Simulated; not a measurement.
A periodic model of amorphous Al$_{40}$La$_{4}$Ni$_{6}$: The frame is taken from the quench, at a set temperature of 300 K (mean kinetic temperature of the stretch 309 K), run with the CHGNet potential and a short-range wall. The volume is set by the preparation, not predicted. It is a model cell: composition and starting density were chosen by hand, and all elements were melted together. Levels lie close to the Fermi energy in this frame, and no moments were tried. The stretch lasted under a few ps.

```xyz
50
Lattice="9.5944 0.0000 0.0000 0.0000 9.5944 0.0000 0.0000 0.0000 9.5944" Properties=species:S:1:pos:R:3 pbc="T T T"
Al     1.3545     3.2180     2.0212
Al     6.4907     6.5079     4.1745
Al     8.6774     7.0661     2.6054
Al     0.8380     7.7727     0.2084
Al     1.4235     5.7190     5.4235
Al     6.1589     8.4993     6.2317
Al     7.9561     2.9909     6.0166
Al     2.6667     0.5455     0.7038
Al     6.3410     3.4851     3.2813
Al     5.3275     6.2239     8.1353
Al     3.5266     6.9856     0.8144
Al     0.5980     9.5484     2.2643
Al     3.2000     2.6160     6.1878
Al     8.1794     4.0386     1.5458
Al     0.5495     1.1042     6.1756
Al     3.6123     9.5701     5.9189
Al     0.6200     4.7683     9.4371
Al     7.6452     9.3309     3.5350
Al     2.8536     2.9953     8.8059
Al     2.2499     1.3789     3.8339
Al     5.5513     1.4750     4.8866
Al     6.7613     4.1420     8.7026
Al     7.9163     6.5070     9.5518
Al     8.0049     8.8509     7.9697
Al     5.8761     8.4034     0.1374
Al     8.8606     2.2337     3.4759
Al     8.5830     4.9568     4.1584
Al     1.3204     8.4017     7.2279
Al     2.6294     5.8052     7.9282
Al     5.7128     4.1933     5.9878
Al     9.0611     7.9616     5.4890
Al     3.5943     8.5338     8.2778
Al     7.7549     6.0414     6.8568
Al     1.4521     6.0346     2.3497
Al     0.7893     3.8895     6.9703
Al     6.8038     1.3402     1.4811
Al     1.8643     8.2497     4.2761
Al     5.8070     5.6251     1.2579
Al     4.3484     2.6264     1.4178
Al     3.8414     7.0212     5.5792
La     3.6146     4.7276     3.6517
La     4.7109     8.9184     2.8385
La     9.4315     1.6463     9.1239
La     5.3851     1.4674     8.1871
Ni     0.0997     6.5026     7.8317
Ni     8.1149     8.9784     1.0423
Ni     2.9059     4.6356     0.7911
Ni     2.3932     0.8650     7.8658
Ni     0.9356     3.3032     4.8147
Ni     7.7879     0.5991     5.6892
```

Computed with PBE, scalar-relativistic without spin-orbit coupling (plane waves to 420 eV, PAW). Sampling: one k-point at (1/4, 1/4, 1/4); Fermi-Dirac width 0.1 eV; no spin polarisation. One k-point is coarse where levels lie close to the Fermi energy, as here: forces can move by some tenths of an eV/Å on a denser mesh.

### Question
What static pressure (without the ions' kinetic part) does the frame have on this sampling and cutoff?

### Answer
2.48 GPa

### Question
What forces act on the atoms?

### Answer

| atom | Fx | Fy | Fz |
|---|---|---|---|
| Al1 | -0.05 | -0.18 | -0.21 |
| Al2 | -0.74 | -0.06 | 0.46 |
| Al3 | -0.04 | 0.33 | -0.44 |
| Al4 | -0.14 | -0.02 | 0.20 |
| Al5 | -0.72 | 1.00 | -0.14 |
| Al6 | -0.61 | -0.63 | -0.68 |
| Al7 | 0.38 | -0.62 | 0.55 |
| Al8 | 0.06 | 0.23 | -0.27 |
| Al9 | 0.13 | 0.15 | -0.07 |
| Al10 | -0.33 | 0.37 | -0.41 |
| Al11 | -0.45 | -0.30 | 0.01 |
| Al12 | -0.33 | 0.11 | 0.06 |
| Al13 | -0.29 | 0.30 | -0.29 |
| Al14 | 0.50 | 0.18 | -0.45 |
| Al15 | 0.09 | 0.19 | -1.00 |
| Al16 | -0.32 | 0.49 | -0.43 |
| Al17 | -0.18 | 0.07 | 0.48 |
| Al18 | 0.17 | 0.17 | 0.01 |
| Al19 | -0.76 | 0.36 | 0.06 |
| Al20 | 0.30 | 0.53 | 0.00 |
| Al21 | 0.61 | 0.24 | 0.15 |
| Al22 | 0.64 | -0.53 | -0.14 |
| Al23 | 0.44 | 0.20 | -0.07 |
| Al24 | 0.71 | -0.53 | 0.04 |
| Al25 | 0.00 | -0.56 | -0.43 |
| Al26 | -0.24 | -0.83 | 0.01 |
| Al27 | 0.83 | -0.60 | 0.13 |
| Al28 | 0.02 | 0.01 | -0.35 |
| Al29 | 0.24 | 0.19 | 0.32 |
| Al30 | -0.80 | 0.75 | 0.29 |
| Al31 | -0.41 | 0.05 | -0.48 |
| Al32 | 1.12 | -0.98 | 0.45 |
| Al33 | -1.26 | -0.58 | -0.93 |
| Al34 | -0.53 | 0.41 | -0.56 |
| Al35 | -0.60 | 0.01 | 1.59 |
| Al36 | 0.22 | 0.58 | 0.24 |
| Al37 | -0.23 | -0.31 | -0.20 |
| Al38 | -0.54 | -0.21 | 0.71 |
| Al39 | 0.00 | 0.18 | 0.26 |
| Al40 | 0.82 | -0.49 | 0.65 |
| La41 | 1.00 | -0.17 | 0.59 |
| La42 | -0.51 | -0.09 | 0.93 |
| La43 | -0.38 | 0.86 | 0.56 |
| La44 | 1.07 | -0.42 | -0.37 |
| Ni45 | 1.04 | 0.27 | -0.26 |
| Ni46 | -0.26 | -0.87 | -0.32 |
| Ni47 | 0.10 | 0.62 | 0.26 |
| Ni48 | -0.47 | 0.28 | -0.44 |
| Ni49 | 0.40 | 0.06 | -0.98 |
| Ni50 | 0.29 | -0.20 | 0.91 |
(forces in eV/Å)
